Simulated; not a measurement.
Troubleshooting the program: a failed run on SnPd₃ (Pm-3m, 4 atoms in the cell). The aim is a self-consistent single point with DFT, PBEsol, plane waves, default PAW files made with PBE.

Input as run:

Input:
```yaml
crystal:
  lattice:
    - [3.932487, 0.000000, 0.000000]
    - [0.000000, 3.932487, 0.000000]
    - [0.000000, 0.000000, 3.932487]
  atoms:
    - { symbol: Pd, position: [1.966244, 1.966244, 0.000000] }
    - { symbol: Pd, position: [0.000000, 1.966244, 1.966244] }
    - { symbol: Pd, position: [1.966244, 0.000000, 1.966244] }
    - { symbol: Sn, position: [0.000000, 0.000000, 0.000000] }
basis:
  ecutwfc: 420.0
kpoints:
  mp_grid: { grid: [6, 6, 6] }
hamiltonian:
  xc: pbesol
  pseudopotentials: { kind: paw }
scf:
  occupations: { method: cold, width: 0.1 }
output:
  forces: true
  eigenvalues: true
  stress: true
```

Output (repeated stretches shortened):

```
SCF iter   1: F=—  HF=-6473.192593 eV  |F-HF|=—  |Δ(HF+E_count)|=         —  Δρ=1.88e1  dr2=1.01e5  ethr=1.77e-3  ⟨swp⟩=93.0  Hψ=92059  notcnv=189  defer=1122
all-band conjugate gradients solve this SCF's bands
preconditioner: auto → LDOS
SCF iter   2: F=—  HF=58294.433901 eV  |F-HF|=—  |Δ(HF+E_count)|=    6.48e4  S|Δr|=    0.00e0  Δρ=5.18e0  dr2=1.50e4  ethr=1.77e-3  ⟨swp⟩=19.3  Hψ=26101  notcnv=0  defer=73
   [... lines left out ...]
SCF iter  15: F=—  HF=70971.287103 eV  |F-HF|=—  |Δ(HF+E_count)|=   3.25e-3  S|Δr|=    0.00e0  Δρ=5.93e-5  dr2=9.68e-7  ethr=2.82e-8  ⟨swp⟩=5.4  Hψ=3762  notcnv=0  defer=53
SCF iter  16: F=—  HF=70971.287102 eV  |F-HF|=—  |Δ(HF+E_count)|=   6.40e-7  S|Δr|=    0.00e0  Δρ=1.93e-5  dr2=1.50e-7  ethr=1.42e-9  ⟨swp⟩=4.8  Hψ=3247  notcnv=0  defer=53
SCF iter  17: F=70971.287102 eV  HF=70971.287102 eV  |F-HF|=9.23e-9  |Δ(HF+E_count)|=   4.07e-8  S|Δr|=    0.00e0  Δρ=6.40e-6  dr2=8.56e-9  ethr=1.47e-10  ⟨swp⟩=31.0  Hψ=15745  notcnv=0
Error: refused after 17 iterations: one_centre_occupation = 5.88e0 (threshold 2.00e0); read on the Pd atom at site 0 (counted from 0), in its partial waves of l = 3. The loop had accepted its state. The figure is how many electrons the atom's PAW partial-wave expansion lays in one spin orbital inside its sphere. Of a state that the partial waves describe, at an atom whose sphere does not reach far into another's, it is at most what a level can hold: about one, and more with the corrected tetrahedra; the threshold leaves room over one. Most likely the run has filled a ghost state, a level that the dataset's projectors bind and the atom lacks (a dataset that is sound under one [...]
```

Task: Find the mistake and give the fix.

Result: The fault is fractional and Cartesian coordinates mixed up. Numbers meant as fractions of the cell vectors were read as lengths, or the reverse, so the atoms sit in the wrong places. To fix it, make label and numbers agree, by changing either. The run ended without a result after 17 iterations.

The sound input it was made from differs as follows (other fixes are possible):
```diff
-    - { symbol: Pd, position: [1.966244, 1.966244, 0.000000] }
-    - { symbol: Pd, position: [0.000000, 1.966244, 1.966244] }
-    - { symbol: Pd, position: [1.966244, 0.000000, 1.966244] }
-    - { symbol: Sn, position: [0.000000, 0.000000, 0.000000] }
+    - { symbol: Pd, position_ang: [1.966244, 1.966244, 0.000000] }
+    - { symbol: Pd, position_ang: [0.000000, 1.966244, 1.966244] }
+    - { symbol: Pd, position_ang: [1.966244, 0.000000, 1.966244] }
+    - { symbol: Sn, position_ang: [0.000000, 0.000000, 0.000000] }
```

With that input, the run converged in 6 iterations: free energy E − TS (on the zero of these files) -26671.8395 eV; Fermi level (on the code's own zero) 19.80 eV; pressure 6.07 GPa (DFT, PBEsol, plane waves, default PAW files made with PBE).

On the sound input: the starting cell comes from a database of published, mostly measured structures (it also holds non-ambient and calculated ones), without a prior relaxation at this level. Its lattice was rescaled by a random factor within 2.5 % of one. Spin polarisation is off. With a pressure of about 6 GPa the cell is away from its equilibrium volume at this level. The program's pressure includes its estimate of the finite-basis (Pulay) stress.
